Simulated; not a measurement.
Start of a relaxation of zinc blende BeSe, (110) cell, strained to AlP (held in plane at the lattice of AlP):

```xyz
4
Lattice="3.8952 0.0000 0.0000 0.0000 5.5074 0.0000 0.0000 0.0000 3.4986" Properties=species:S:1:pos:R:3 pbc="T T T"
Be     0.0000     0.0000     0.0000
Se     1.9476     1.3769     0.0000
Be     1.9476     2.7537     1.7493
Se     0.0000     4.1306     1.7493
```

These are PBE (plane waves to 420 eV, PAW) values and carry that method's errors. Scalar-relativistic, without spin–orbit coupling. Its k-point mesh 8×6×9, Fermi–Dirac width 0.01 eV.

Held fixed: cell quantities a, b, angles; free forces relaxed under 0.01 eV/Å.

Problem. What does it relax into, and how much energy is released?

Solution. The energy falls by 0.025 eV, and the end has space group Imm2, which the start had and the run cannot lower.

```xyz
4
Lattice="3.8952 0.0000 0.0000 0.0000 5.5074 0.0000 0.0000 0.0000 3.5810" Properties=species:S:1:pos:R:3 pbc="T T T"
Be     0.0000     0.0096     0.0000
Se     1.9476     1.3673     0.0000
Be     1.9476     2.7633     1.7905
Se     0.0000     4.1210     1.7905
```
